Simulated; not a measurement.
## Element substitutions in Cs

Base system: Cs in the bcc (W type) structure (space group Im-3m, No. 229).

```yaml
crystal:
  lattice:
    - [-3.00510, 3.00510, 3.00510]
    - [3.00510, -3.00510, 3.00510]
    - [3.00510, 3.00510, -3.00510]
  atoms:
    - { symbol: Cs, position: [0.00000, 0.00000, 0.00000] }
```

Each row replaces one element on all its sites; cell and atoms are relaxed.

Levels (PAW, earlier PAW set): PBEsol (420 eV, no spin-orbit coupling); r2SCAN (500 eV, scalar-relativistic without spin-orbit coupling); PBEsol+SOC (420 eV, spin-orbit coupling included).

Pressures by level, all at the geometries relaxed with PBEsol:

```csv
case,PBEsol,r2SCAN,PBEsol+SOC
base,0.0 GPa,0.3 GPa,0.0 GPa
Cs → Ba,0.0 GPa,1.1 GPa,0.0 GPa
Cs → Ca,0.0 GPa,1.3 GPa,0.0 GPa
Cs → Sr,0.0 GPa,1.1 GPa,0.0 GPa
```

Single points use the geometry relaxed with PBEsol. Their cutoffs differ, which shifts pressures a little. The spin-orbit shifts are approximate. No phonon test of stability was made. The runs without spin-orbit coupling are not spin-polarised. This is not the structure that Ca has at room temperature and ambient pressure. This is not the structure that Sr has at room temperature and ambient pressure.
